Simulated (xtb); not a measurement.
xtb 6.7.1, GFN2-xTB: In(F)(NHMe)2 (C[NH][In]([F])[NH]C), 14 atoms. The geometry is a generated start, not checked to be a minimum at this level.

```yaml
method: GFN2-xTB
"--acc": 1 (default)
"--etemp (K)": 300 (default)
detailed input (--input): "none: ANC optimiser, Lindh (1995) Hessian, microcycle=20, maxdispl=1.0, hlow=0.01 (default)"
basis_functions: 38
valence_electrons: 36
```

```xyz
14

In     0.2581     0.4544     0.3295
F      0.5520     2.1938     1.2631
N     -0.8131     0.7787    -1.4845
C     -1.6630     1.9546    -1.4831
H     -1.3807    -0.0457    -1.6706
H     -2.6063     1.8236    -0.9410
H     -1.9016     2.2065    -2.5220
H     -1.1113     2.7890    -1.0471
N      1.6622    -0.9470     1.0944
C      1.3426    -2.3602     1.1082
H      1.8077    -0.6232     2.0494
H      0.5206    -2.6376     1.7812
H      2.2361    -2.9058     1.4274
H      1.0965    -2.6811     0.0951
```

The structure is relaxed from this start with --opt LEVEL for the levels crude, sloppy, loose, lax, normal, tight, vtight, extreme, once each. Up to the end of the extreme run atoms move by at most 0.98 Å along an axis.

Task: Which level is enough to come within 1 meV of the tightest end point?

Result: tight: 45 cycles against 63, ending 0.11 meV above.

```
level    cycles  energy above the extreme run (meV)  gradient norm (eV/Å)
-------  ------  ----------------------------------  --------------------
crude         1                                  20                 0.069
sloppy        1                                  20                 0.069
loose         1                                  20                 0.069
lax           1                                  20                 0.069
normal       26                                 2.3                 0.051
tight        45                                0.11                0.0075
vtight       58                               0.012                0.0022
extreme      63                                   —               0.00095
```
